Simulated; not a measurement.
Results of PBE (PAW) for rutile ZnF2.

Numerical settings: plane-wave cutoff 500 eV, 6×8×1 k mesh (along the axes of the cell as run), gaussian smearing 0.02 eV, scalar-relativistic PAW data made under PBE.

Give the computed surface energy of the (100) face and ionisation potential of the slab.


- surface energy of the (100) face = 0.40 J/m²
- ionisation potential of the slab = 8.79 eV

The slab of 18 atoms is relaxed and unreconstructed.

Static lattice: no zero-point or thermal effects.

The result took around 14 core-minutes (rough).
